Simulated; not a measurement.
## Short convergence ladders for LaB₆ (Pm-3m, 7 atoms in the cell)

```yaml
crystal:
  lattice:
    - [4.14752, 0.00000, 0.00000]
    - [0.00000, 4.14752, 0.00000]
    - [0.00000, 0.00000, 4.14752]
  atoms:
    - { symbol: La, position: [0.00000, 0.00000, 0.00000] }
    - { symbol: B, position: [0.80100, 0.50000, 0.50000] }
    - { symbol: B, position: [0.50000, 0.19900, 0.50000] }
    - { symbol: B, position: [0.50000, 0.80100, 0.50000] }
    - { symbol: B, position: [0.19900, 0.50000, 0.50000] }
    - { symbol: B, position: [0.50000, 0.50000, 0.80100] }
    - { symbol: B, position: [0.50000, 0.50000, 0.19900] }
```

Base method: PBE, PAW files (plane waves).

Base settings: basis.ecutwfc = 420 eV; kpoints.mp_grid.grid = 8 8 8; hamiltonian.xc = pbe; hamiltonian.pseudopotentials = {kind: paw} (the program's default PAW files); scf.occupations.method = fermi_dirac; scf.occupations.width = 0.1 eV.

The count of work is k-points × plane waves × bands × iterations; it is no time. Core times come from one kind of shared machine, to one figure; runs under 30 s give none.

**Zone-centre phonons against the cutoff**

In this ladder: phonons.method = dfpt.

The mesh stays at the base's, so the ladder's end is converged at best in this setting alone.

Frequencies are those of the unrelaxed cell, without the LO-TO term of polar crystals.

Only quantities that move along the ladder and can be compared are tabulated.

```csv
basis.ecutwfc,highest zone-centre frequency (cm⁻¹),lowest optical frequency (cm⁻¹),core time / last (rough)
210 eV,1379.0,224.6,–
250 eV,1309.0,159.0,–
295 eV,1264.6,184.9,–
355 eV,1261.0,184.8,0.5
420 eV,1263.9,184.0,0.6
505 eV,1264.1,183.9,0.8
630 eV,1264.0,183.9,1
```

Coarsest basis.ecutwfc that holds the highest zone-centre frequency within 10 cm⁻¹ of the last step, with all finer ones: 295 eV; the step before is off by 45 cm⁻¹.

Coarsest basis.ecutwfc that holds the lowest optical frequency within 2 cm⁻¹ of the last step, with all finer ones: 295 eV; the step before is off by 25 cm⁻¹.

**Zone-centre phonons against the mesh**

In this ladder: phonons.method = dfpt.

Frequencies are those of the unrelaxed cell, without the LO-TO term of polar crystals.

Only quantities that move along the ladder and can be compared are tabulated.

| kpoints.mp_grid.grid | highest zone-centre frequency (cm⁻¹) | lowest optical frequency (cm⁻¹) | core time / last (rough) |
|---|---|---|---|
| 2 2 2 | 1302.9 | 186.9 | – |
| 3 3 3 | 1250.3 | 178.4 | – |
| 4 4 4 | 1258.6 | 182.0 | – |
| 5 5 5 | 1260.5 | 182.4 | – |
| 6 6 6 | 1263.4 | 183.0 | – |
| 10 10 10 | 1264.2 | 183.7 | 0.1 |
| 12 12 12 | 1263.8 | 183.7 | 0.3 |
| 15 15 15 | 1264.0 | 183.7 | 0.5 |
| 18 18 18 | 1264.0 | 183.7 | 1 |

Coarsest kpoints.mp_grid.grid that holds the lowest optical frequency within 2 cm⁻¹ of the last step, with all finer ones: 4 4 4; the step before is off by 5.3 cm⁻¹.

Coarsest kpoints.mp_grid.grid that holds the highest zone-centre frequency within 1 cm⁻¹ of the last step, with all finer ones: 6 6 6; the step before is off by 3.5 cm⁻¹.

**The size of a vacancy's supercell**

On LaB6 (Pm-3m, 14 atoms in the cell), and larger cells.

Steps: 2 x 1 x 1 supercell, one B atom taken out, nothing relaxed; 2 x 2 x 1 supercell, one B atom taken out, nothing relaxed; and so on, with the mesh thinned in proportion.

Only quantities that move along the ladder and can be compared are tabulated.

```tsv
atoms	energy of the cell with the vacancy less the whole one (holds the removed atom on the program's zero: only its change counts) (eV)	count of work / last	core time / last (rough)
14	158.962	0.092	–
28	158.814	0.28	0.2
56	159.372	0.37	0.2
84	159.335	1.0	1
```

Smallest size that holds the energy of the cell with the vacancy less the whole one (holds the removed atom on the program's zero: only its change counts) within 0.1 eV of the last step, with all finer ones: 56, at 0.37 of the last step's count of work and about 0.2 of the last step's time; the step before is off by 0.52 eV.

On the base run: the starting cell has typed, rounded lattice constants, without a prior relaxation at this level. Its lattice was rescaled by up to half a per cent.

Left out of this page: 1 run of the series stopped by limits of time or memory.

Keys are those of the program.
